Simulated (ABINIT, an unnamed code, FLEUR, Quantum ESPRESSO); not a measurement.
**One structure in several programs: CuGaSe₂ (I-42d, 8 atoms in the cell)**

Self-consistent single point.

```yaml
crystal:
  lattice:
    - [-2.82940, 2.82940, 5.55794]
    - [2.82940, -2.82940, 5.55794]
    - [2.82940, 2.82940, -5.55794]
  atoms:
    - { symbol: Ga, position: [0.50000, 0.50000, 0.00000] }
    - { symbol: Ga, position: [0.25000, 0.75000, 0.50000] }
    - { symbol: Cu, position: [0.00000, 0.00000, 0.00000] }
    - { symbol: Cu, position: [0.75000, 0.25000, 0.50000] }
    - { symbol: Se, position: [0.87500, 0.87500, 0.50000] }
    - { symbol: Se, position: [0.12500, 0.62500, 0.00000] }
    - { symbol: Se, position: [0.37500, 0.37500, 0.50000] }
    - { symbol: Se, position: [0.62500, 0.12500, 0.00000] }
```

Shared settings, as the unnamed code writes them: kpoints.mp_grid.grid = 1 1 1; scf.occupations.method = fermi_dirac; scf.occupations.width = 0.05 eV. Potentials and cutoffs stand in the table.

| code | model | pressure (GPa) | largest force (eV/Å) | cutoff |
|---|---|---|---|---|
| unnamed code | PBE, default PAW files | 2.94 | 0.230 | default |
| FLEUR | PBE, all-electron FLAPW (FLEUR), scalar-relativistic valence | – | 0.241 | Kmax 3.8 1/bohr |
| Quantum ESPRESSO | PBE, PseudoDojo standard norm-conserving (PBE) pseudopotentials | 3.10 | 0.263 | 95 Ry |
| ABINIT | PBE, PAW (JTH v2.0 PBE PAW) | 2.99 | 0.226 | 30 Ha |

A dash marks a value that a program does not give, or that is left out as unsure.

On the unnamed code's run: spin polarisation is off.

The spread over the programs that give each value: pressure within 0.16 GPa; largest force within 0.037 eV/Å.

FLEUR treats all electrons, but the usual bases taken here (sphere radii, linearisation, local orbitals, empty states) were not tested for convergence, so the values are no reference for the others. The unnamed code's pressure is given at a fixed set of plane waves, as the other plane-wave codes print theirs; with its correction for the finite basis it is 2.99 GPa. Quantum ESPRESSO's cell is the same crystal in another orientation, with x and y swapped, so only the sizes of its forces compare directly with the others', not the vectors.

On the base mesh (3 3 3) the same programs gave: the unnamed code pressure 1.25 GPa; Quantum ESPRESSO pressure 1.32 GPa; ABINIT pressure 1.31 GPa.

The values differ from the base mesh's, so the mesh still matters here: the table compares the programs at equal settings.

The starting cell has typed, rounded lattice constants, without a prior relaxation at this level. Its lattice was rescaled by a random factor within 2.5 % of one.

Left out of this page: SIESTA (unsound by tests on forces, stress, charge or solver warnings).

Keys are those of the unnamed code.
